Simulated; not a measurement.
Start from Ti in the hcp (Mg type) structure (space group P6_3/mmc, No. 194; a = 2.939 Å, c = 4.650 Å).

Method: PBE (PAW; 420 eV plane waves; spin-orbit coupling left out), earlier PAW set.

Before the change:

The c/a ratio is 1.582 and the lattice parameter a is 2.939 Å.

Perturbation: every Ti is replaced by Si; the structure is relaxed again.

Question: How does this affect the c/a ratio and lattice parameter a?

Answer: The c/a ratio rises by 0.125 to 1.707; the lattice parameter a decreases by 0.2505 Å, from 2.939 Å to 2.688 Å.

No phonon test of stability was made. For Si in this form, whether it has been made was not checked. All final runs are without spin polarisation. This is not the structure that Si has at room temperature and ambient pressure.
